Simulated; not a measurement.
Start from NaI in the rock salt structure (space group Fm-3m, No. 225; a = 6.5281 Å). Axes: x, y, z lie along the cube axes.

Modification: compressive biaxial strain of 2.00 % in the plane normal to [001], as in epitaxy on a mismatched substrate; the out-of-plane cell vector and the atoms relax.

All numbers come from PBE, PAW, 420 eV (scalar-relativistic without spin-orbit coupling).

### Question
Give the band edges at the high-symmetry points of the new zone, measured from its valence-band maximum.

### Answer
| point | valence edge (eV) | conduction edge (eV) |
|---|---|---|
| Γ | 0.00 | 3.63 |
| X | -0.73 | 4.47 |
| P | -0.89 | 5.71 |
| N | -0.28 | 5.08 |
| M | -0.72 | 4.51 |
| S | -0.56 | 5.32 |
| S₀ | -0.56 | 5.32 |
| R | -1.00 | 5.85 |
| G | -1.00 | 5.85 |

The gap is 3.63 eV, direct at Γ.

Spin-orbit coupling, missing from the scalar runs, can matter with I. No phonon test of stability was made. Labels are those of the standard path for the cell's own space group.
